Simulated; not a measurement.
The parent structure is Rh in the fcc (Cu type) structure (space group Fm-3m, No. 225; a = 3.802 Å; relaxed with 0.1 eV smearing). Axes: x, y, z lie along the cube axes.

Method: plane-wave PAW DFT at the r2SCAN level (unnamed code 500 eV), no SOC.

Strains are applied to the cell and any free atomic positions relax.

One change was made to it. Results:

The energy goes up by 9.8 meV/atom; the pressure (mean of the normal stresses, compression positive) goes from zero to 0.4 GPa.

Problem. What was done to the base?
A) tensor shear ε_xy = +1.43 %
B) tensor shear ε_xy = +2.00 %
C) tensor shear ε_xy = +0.57 %
D) tensor shear ε_xy = +1.71 %

Solution. D, tensor shear ε_xy = +1.71 %. For comparison, the energy relative to the base in the other runs: tensor shear ε_xy = +2.00 % gives +13 meV/atom; tensor shear ε_xy = +0.57 % gives +1.1 meV/atom; tensor shear ε_xy = +1.43 % gives +6.8 meV/atom.

No phonon test of stability was made. The final runs are not spin-polarised.
